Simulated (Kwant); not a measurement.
Model: Hückel tight-binding model, one pz orbital an atom, one spin, coherent transport at 0 K (Kwant). Conductance is in e²/h.

Model system: π system c1ccncc1 between two chain leads. The π system is taken as planar. Atoms are numbered from 0 in the order of the SMILES. Site energies (eV, carbon 0): [0.0, 0.0, 0.0, -1.2, 0.0, 0.0]. Bonds (i, j, β in eV): (0,1,-2.4) (1,2,-2.4) (2,3,-2.4) (3,4,-2.4) (4,5,-2.4) (5,0,-2.4). Leads: chains of hopping −3.6 eV, joined by −0.72 eV to atoms 1 and 4.

Site energies and bond integrals are typed Hückel values.

Sweep values stay those of the base run.

One input was changed, with this effect: transmission at E = 0 0.0036 → < 1e-12.

Question: Which change was it?
A) contacts moved from atoms [1, 4] to [1, 5]
B) contacts moved from atoms [1, 4] to [0, 1]
C) contacts moved from atoms [1, 4] to [1, 2]
D) contacts moved from atoms [1, 4] to [2, 4]
E) contacts moved from atoms [1, 4] to [0, 2]

Answer: A, contacts moved from atoms [1, 4] to [1, 5]
